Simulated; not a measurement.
The starting structures come from a database of crystals and need not be the phases stable at ambient conditions.

 Where the default PAW files enter, the runs use the earlier of the program's two default sets.

By PBEsol, the system below comes out a metal.

Without scattering a metal conducts by its projected Fermi surface.

Given:

```
CELL_PARAMETERS angstrom
      2.60536     0.00000     0.00000
      0.00000     4.64789     0.00000
      1.30268    -2.32394     2.32394
ATOMIC_POSITIONS crystal
  Si 0.25000 0.50000 0.00000
  Si 0.50000 0.00000 0.00000
```

Space group of this cell: I4_1/amd. The cell is strained (all lengths scaled by 0.98); by PBEsol its mean pressure is 9.0 GPa.

The current flows along the normal of the first two printed cell vectors, the (100) plane of the conventional cell. No spin-orbit coupling; the value is a mean over 0.1 eV about the Fermi level.

Estimate the ballistic conductance per area that PBEsol returns for this system.

1.1 × 10¹⁵ S/m² for both spins.
